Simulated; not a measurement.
## Pressure series in CaIrO3

The reference is CaIrO$_{3}$ (space group Cmcm, No. 63; a = 3.1735 Å, b = 9.6710 Å, c = 7.2474 Å).

Cell and atoms are relaxed at each pressure.

Method: PBEsol (PAW, spin-orbit coupling left out).

Notes on the quantities. enthalpy: H = E + PV relative to the base's energy.

```json
[
 {"case": "base", "density": "8.37 g/cm³", "shortest interatomic distance": "1.958 Å", "enthalpy": "–"},
 {"case": "pressure −2 GPa", "density": "8.27 g/cm³", "shortest interatomic distance": "1.964 Å", "enthalpy": "-0.14 eV/atom"},
 {"case": "pressure −1 GPa", "density": "8.32 g/cm³", "shortest interatomic distance": "1.961 Å", "enthalpy": "-0.07 eV/atom"},
 {"case": "pressure 0.3 GPa", "density": "8.38 g/cm³", "shortest interatomic distance": "1.957 Å", "enthalpy": "+0.02 eV/atom"},
 {"case": "pressure 0.7 GPa", "density": "8.40 g/cm³", "shortest interatomic distance": "1.956 Å", "enthalpy": "+0.05 eV/atom"},
 {"case": "pressure 1.5 GPa", "density": "8.44 g/cm³", "shortest interatomic distance": "1.954 Å", "enthalpy": "+0.10 eV/atom"},
 {"case": "pressure 3 GPa", "density": "(withheld)", "shortest interatomic distance": "(withheld)", "enthalpy": "+0.21 eV/atom"},
 {"case": "pressure 5 GPa", "density": "8.60 g/cm³", "shortest interatomic distance": "1.945 Å", "enthalpy": "+0.34 eV/atom"},
 {"case": "pressure 7.5 GPa", "density": "8.71 g/cm³", "shortest interatomic distance": "(withheld)", "enthalpy": "+0.51 eV/atom"},
 {"case": "pressure 10 GPa", "density": "(withheld)", "shortest interatomic distance": "1.933 Å", "enthalpy": "+0.68 eV/atom"}
]
```

Some entries are withheld; estimate them.


- pressure 3 GPa, density: 8.51 g/cm³
- pressure 3 GPa, shortest interatomic distance: 1.950 Å
- pressure 7.5 GPa, shortest interatomic distance: 1.939 Å
- pressure 10 GPa, density: 8.81 g/cm³

Load acts through the strain it causes; cell and atoms are relaxed under it. Stability against distortions was not tested. Competing high-pressure phases were not computed. No Hubbard U is applied, and correlation can decide whether such a compound is a metal. The final runs are not spin-polarised.
